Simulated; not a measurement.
Functionals compared on a slab of composition ZrC (8 atoms a cell), built from the crystal ZrC of space group 225, at the in-plane lattice given, in the program (plane waves, PAW). The structure was relaxed with PBE; the other rows are single points on it. Cutoff 420 eV (500 eV for r2SCAN).

End structure:

```xyz
8
Lattice="3.3325 0.0000 0.0000 -3.3325 3.3325 0.0000 0.0000 0.0000 26.0000" Properties=species:S:1:pos:R:3 pbc="T T T"
C      0.0000     0.0000     8.0000
C     -1.6663     1.6663    10.3564
C     -0.0001    -0.0001    12.7104
C     -1.6663     1.6661    15.0382
Zr     0.0000     0.0000    10.3564
Zr    -1.6663     1.6663     8.0000
Zr    -0.0002    -0.0001    14.9620
Zr    -1.6664     1.6662    12.6806
```

Slab: 8 atoms; k 12x9x1, smearing 0.1 eV, dipole-corrected; 4 atoms held, the rest relaxed; clean, with no adsorbate; started from the positions of the cut crystal, free atoms slightly shaken; no spin, no spin-orbit, no U. These notes are the PBE run's.

| functional | work function of the top face (eV) | rough cost of the single point |
|---|---|---|
| PBE | 3.92 | – |
| RPBE | … | very roughly 70 core-seconds |
| r2SCAN | 3.96 | roughly 2.9 core-minutes |

Task: What belongs in the gaps?

Result: 
- RPBE, work function of the top face (eV): 3.77

The program is an electronic-structure code.
